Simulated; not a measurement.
```
CELL_PARAMETERS angstrom
      5.81396     0.00000     0.00000
      0.00000     5.81396     0.00000
      0.00000     0.00000    11.68292
ATOMIC_POSITIONS crystal
  Zn 0.00000 0.00000 0.00000
  Zn 0.50000 0.50000 0.50000
  Zn 0.00000 0.50000 0.26587
  Zn 0.50000 0.00000 0.73413
  Sn 0.00000 0.00000 0.50000
  Sn 0.50000 0.50000 0.00000
  Sn 0.50000 0.00000 0.25518
  Sn 0.00000 0.50000 0.74482
  P  0.26742 0.25311 0.62013
  As 0.77919 0.74608 0.12990
  As 0.74608 0.22081 0.87010
  P  0.25311 0.73258 0.37987
  As 0.22081 0.25392 0.12990
  P  0.73258 0.74689 0.62013
  P  0.74689 0.26742 0.37987
  As 0.25392 0.77919 0.87010
```

Level of theory: PBE (plane waves to 420 eV, PAW). Spin–orbit coupling is left out. Its k-point mesh 4×4×2, Fermi–Dirac width 0.01 eV.

Problem. Give the composition and order of this alloy cell, and its volume, bond lengths and gap.

Solution. A 16-atom cell of ZnSn(P,As)2 started in the chalcopyrite structure, site fractions P 0.500, As 0.500, short-range order +0.33 among the nearest mixed sites of the first mixed sublattice (0 is random, a negative value favours unlike neighbours), space group P-4 at the end, an ordered arrangement that its symmetry holds.
* **volume per atom**: 24.68 Å³
* **As–Zn bonds (within 1.22 times the sum of covalent radii)**: 2.485 Å on average, from 2.476 to 2.494 (8)
* **P–Zn bonds (within 1.22 times the sum of covalent radii)**: 2.411 Å on average, from 2.402 to 2.420 (8)
* **P–Sn bonds (within 1.22 times the sum of covalent radii)**: 2.564 Å on average, from 2.560 to 2.569 (8)
* **As–Sn bonds (within 1.22 times the sum of covalent radii)**: 2.640 Å on average, from 2.637 to 2.643 (8)
* **PBE gap over the mesh and listed points off it**: 0.18 eV
